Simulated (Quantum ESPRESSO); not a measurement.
Input and output of a self-consistent single point for MoTe₂ (P1, 6 atoms in the cell) (Quantum ESPRESSO).

Computed with RPBE-D3(BJ) with three-body term, PSlibrary PAW (PBE) pseudopotentials (plane waves; Quantum ESPRESSO).

```yaml
crystal:
  lattice:
    - [1.76000, -3.04841, 0.00000]
    - [1.76000, 3.04841, 0.00000]
    - [0.00000, 0.00000, 13.96000]
  atoms:
    - { symbol: Te, position: [0.33273, 0.66860, 0.88049] }
    - { symbol: Te, position: [0.66997, 0.33650, 0.37506] }
    - { symbol: Te, position: [0.67944, 0.34207, 0.12304] }
    - { symbol: Te, position: [0.32353, 0.66167, 0.62011] }
    - { symbol: Mo, position: [0.33006, 0.64893, 0.25411] }
    - { symbol: Mo, position: [0.66428, 0.34224, 0.74719] }
```

Reference input (self-consistent single point, DFT, PBE, plane waves, PSlibrary PAW (PBE) pseudopotentials): ecutwfc = 55 Ry; ecutrho = 330 Ry; occupations = smearing; smearing = gauss; degauss = 0.00147 Ry; potentials = {Te: Te.pbe-n-kjpaw_psl.1.0.0.UPF, Mo: Mo.pbe-spn-kjpaw_psl.1.0.0.UPF}; K_POINTS = automatic 5 5 1 0 0 0; conv_thr = 1e-10 Ry; mixing_beta = 0.7. This run's input differs from it in these lines:

```diff
@@ -17,2 +17,6 @@
     degauss = 0.00147
+    input_dft = 'rpbe'
+    vdw_corr = 'grimme-d3'
+    dftd3_version = 4
+    dftd3_threebody = .true.
 /
```

Log, with long lists cut:

```
     Self-consistent Calculation

     iteration #  1     ecut=    55.00 Ry     beta= 0.70

     negative rho (up, down):  1.207E-05 0.000E+00

     total energy              =   -2182.36516233 Ry
     estimated scf accuracy    <       1.10346698 Ry

     iteration #  2     ecut=    55.00 Ry     beta= 0.70

     total energy              =   -2181.30979738 Ry
     estimated scf accuracy    <      17.16325238 Ry

     iteration #  3     ecut=    55.00 Ry     beta= 0.70

     total energy              =   -2182.92143821 Ry
     estimated scf accuracy    <       2.21778820 Ry

   [... 16 blocks of this kind left out ...]

     iteration # 20     ecut=    55.00 Ry     beta= 0.70

     total energy              =   -2183.14668761 Ry
     estimated scf accuracy    <          6.2E-10 Ry

     iteration # 21     ecut=    55.00 Ry     beta= 0.70
     End of self-consistent calculation

     the Fermi energy is    10.5397 ev

!    total energy              =   -2183.14668761 Ry
     estimated scf accuracy    <          5.9E-11 Ry
     smearing contrib. (-TS)   =      -0.00000000 Ry
     internal energy E=F+TS    =   -2183.14668761 Ry

     DFT-D3 Dispersion         =      -1.17276209 Ry

     convergence has been achieved in  21 iterations

     Forces acting on atoms (cartesian axes, Ry/au):

     atom    1 type  1   force =     0.00266127    0.00693164   -0.05024845
     atom    2 type  1   force =    -0.01775232   -0.01647598    0.04014234
     atom    3 type  1   force =    -0.02027906   -0.00818485    0.03141467
     atom    4 type  1   force =     0.01134020    0.00593905    0.01135186
     atom    5 type  2   force =     0.03808632    0.02521070   -0.07256169
   [... lines left out ...]

     Total force =     0.125925     Total SCF correction =     0.000032

          total   stress  (Ry/bohr**3)                   (kbar)     P=     -158.64
  -0.00128960  -0.00006144  -0.00001477         -189.71       -9.04       -2.17
  -0.00006144  -0.00120104  -0.00001899           -9.04     -176.68       -2.79
  -0.00001477  -0.00001899  -0.00074461           -2.17       -2.79     -109.54

   JOB DONE.
```

The run converged in 21 iterations. Against the reference run the pressure goes from 4.38 to -15.86 GPa, the largest force goes from 2.055 to 2.204 eV/Å and the gap on the mesh goes from 0.518 to 0.546 eV.

The starting cell has typed, rounded lattice constants, without a prior relaxation at this level. Its atoms were displaced at random from the sites of space group no. 194. Spin-orbit coupling is off. With a pressure of about -16 GPa the cell is away from its equilibrium volume at this level. Forces in this geometry exceed 1 eV/Å.

Cost on one core of a shared machine: roughly 3 min.
